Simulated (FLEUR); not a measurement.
A self-consistent single point of FeS₂ (P1, 6 atoms in the cell) with FLEUR.

Computed with FLEUR with PBE, all-electron FLAPW (FLEUR), scalar-relativistic valence.

The change in words: atoms moved at random. Reference geometry:
```yaml
crystal:
  lattice:
    - [4.50572, 0.00000, 0.00000]
    - [0.00000, 5.49421, 0.00000]
    - [0.00000, 0.00000, 3.43884]
  atoms:
    - { symbol: Fe, position: [0.50000, 0.50000, 0.50000] }
    - { symbol: Fe, position: [0.00000, 0.00000, 0.00000] }
    - { symbol: S, position: [0.29959, 0.87818, 0.50000] }
    - { symbol: S, position: [0.70041, 0.12182, 0.50000] }
    - { symbol: S, position: [0.79959, 0.62182, 0.00000] }
    - { symbol: S, position: [0.20041, 0.37818, 0.00000] }
```

Reference input (self-consistent single point, DFT, PBE, all-electron FLAPW (FLEUR), scalar-relativistic valence): Kmax = 4.1 1/bohr; GmaxXC = 14.3 1/bohr; xcFunctional = pbe; jspins = 1; l_soc = F; mode = hist; fermiSmearingEnergy = 0.0001 Htr; mesh (inpgen div1-3) = 4 3 5; inpgen gamma flag = true; Gmax = 14.3 1/bohr; numbands = 0; maxIterBroyd = 15. This run's input differs from it in these lines:

```diff
@@ -10,8 +10,8 @@
 6
-26 0.5000000000 0.5000000000 0.5000000000
-26 0.0000000000 0.0000000000 -0.0000000000
-16 0.2995900000 0.8781800000 0.5000000000
-16 0.7004100000 0.1218200000 0.5000000000
-16 0.7995900000 0.6218200000 -0.0000000000
-16 0.2004100000 0.3781800000 0.0000000000
+26 0.4960510000 0.4942740000 0.5030100000
+26 -0.0086810000 0.0135470000 -0.0014640000
+16 0.2959420000 0.8658840000 0.4859000000
+16 0.7105020000 0.1229180000 0.4974060000
+16 0.8059930000 0.6225940000 0.0181160000
+16 0.2001920000 0.3807830000 -0.0029680000
 
@@ -81,4 +81,7 @@
       <atomGroup species="Iron (Fe)">
-         <relPos label="                   1">1.000/2.000 1.000/2.000 1.000/2.000</relPos>
-         <relPos label="                   2">.0000000000 .0000000000 .0000000000</relPos>
+         <relPos label="                   1">.4960510000 .4942740000 -.4969900000</relPos>
+         <force calculate="T" relaxXYZ="TTT"/>
+      </atomGroup>
+      <atomGroup species="Iron (Fe)">
+         <relPos label="                   2">-.0086810000 .0135470000 -.0014640000</relPos>
          <force calculate="T" relaxXYZ="TTT"/>
@@ -86,6 +89,15 @@
       <atomGroup species="Sulfur (S)">
-         <relPos label="                   3">.2995900000 -.1218200000 1.000/2.000</relPos>
-         <relPos label="                   4">-.2995900000 .1218200000 1.000/2.000</relPos>
-         <relPos label="                   5">-.2004100000 -.3781800000 .0000000000</relPos>
-         <relPos label="                   6">.2004100000 .3781800000 .0000000000</relPos>
+         <relPos label="                   3">.2959420000 -.1341160000 .4859000000</relPos>
+         <force calculate="T" relaxXYZ="TTT"/>
+      </atomGroup>
+      <atomGroup species="Sulfur (S)">
+         <relPos label="                   4">-.2894980000 .1229180000 .4974060000</relPos>
+         <force calculate="T" relaxXYZ="TTT"/>
+      </atomGroup>
+      <atomGroup species="Sulfur (S)">
+         <relPos label="                   5">-.1940070000 -.3774060000 .0181160000</relPos>
+         <force calculate="T" relaxXYZ="TTT"/>
+      </atomGroup>
+      <atomGroup species="Sulfur (S)">
+         <relPos label="                   6">.2001920000 .3807830000 -.0029680000</relPos>
          <force calculate="T" relaxXYZ="TTT"/>
```

Output (repeated stretches shortened):

```
 Iteration:     1   Distance:      25.00417317 me/bohr^3
 Iteration:     2   Distance:      20.50115792 me/bohr^3
 Iteration:     3   Distance:      18.19856514 me/bohr^3
 Iteration:     4   Distance:       7.50111604 me/bohr^3
 Iteration:     5   Distance:       4.10519312 me/bohr^3
   [... 16 lines left out ...]
 Iteration:    22   Distance:       0.00003085 me/bohr^3
 Iteration:    23   Distance:       0.00001365 me/bohr^3
 Iteration:    24   Distance:       0.00001157 me/bohr^3
 Iteration:    25   Distance:       0.00000330 me/bohr^3
 Reset of history
 Run finished successfully
 Stop message:
   Structural relaxation: new displacements generated

[file out, last iteration]
             iter=     26
[...]
          total density-effective poten   -6.5393379174E+03
          total charge density-energy d   -2.1449811459E+02
 Updated energy parameters for spin:           1
[...]
 fermi energy and band-weighting factors:
    0.685167    0.706972    0.740457

[...]
FERMIE:
          first approx. to ef    (T=0)  :   0.344460 htr   (energy of the highest occ. eigenvalue)
          number of occ. states  (T=0)  :        868
          first approx. to seigv (T=0)  : -24.282760 htr
          sum of weights of occ. states :  28.000000
          sum of semicore charge        :   0.000000 e
FERHIS:  Fermi-Energy by histogram:
          bandgap                     :   0.029654 htr
   [... lines left out ...]
          charge neutrality (T=0)     :   0.000000    (zero if the highest occ. eigenvalue is "entirely" occupied)
 Direct bandgap for spin            1 :    3.7864928578514256E-002  Htr
 ---->    free energy=                     -4142.4990068176 htr
   [... lines left out ...]
 TOTAL FORCE FOR ATOM TYPE=  4  X= -2.465   Y=  1.276   Z=  3.232
                       FX_TOT=-0.007308 FY_TOT= 0.005368 FZ_TOT= 0.002466
 TOTAL FORCE FOR ATOM TYPE=  5  X= -1.652   Y= -3.918   Z=  0.118
                       FX_TOT=-0.014981 FY_TOT= 0.003959 FZ_TOT=-0.011191
 TOTAL FORCE FOR ATOM TYPE=  6  X=  1.705   Y=  3.953   Z= -0.019
                       FX_TOT= 0.009682 FY_TOT=-0.007532 FZ_TOT= 0.002559
```

The run converged in 25 iterations. FLEUR gives forces in its relaxation mode, with a further iteration, so its stop message speaks of a relaxation. Against the reference run the free energy goes up by 22.5 meV/atom, the largest force goes from 0.376 to 1.339 eV/Å and the gap on the mesh goes from 0.908 to 0.807 eV.

The starting cell comes from a database of computed structures (which also holds hypothetical and non-ambient phases and stackings), without a prior relaxation at this level. Its lattice was rescaled by a random factor within 2.5 % of one. For this run, on top of that: atoms moved at random. Values depend on the basis (sphere radii, cutoffs, local orbitals), which need not be converged. Forces in this geometry exceed 1 eV/Å.

Cost on one core of a shared machine: roughly 20 min.
